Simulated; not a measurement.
Spinel CdAl2O4, treated with LDA (PAW).

Settings: plane-wave cutoff 520 eV, 8×8×8 k mesh, Fermi–Dirac smearing 0.01 eV, scalar-relativistic PAW data made under PBE.

The cell is scaled about its equilibrium volume:

| V (Å³/atom) | P (GPa) | direct gap at Γ (eV) |
|---|---|---|
| 9.784 | 8.95 | 3.128 |
| 9.988 | 4.24 | 3.021 |
| 10.192 | 0.00 | 2.916 |
| 10.395 | -3.82 | 2.812 |
| 10.599 | -7.26 | 2.710 |

A straight line through the gaps at Γ against ln V gives a volume deformation potential dE_g(Γ)/d ln V of -5.2 eV: the gap at Γ widens under compression.

Spin–orbit coupling is not included.
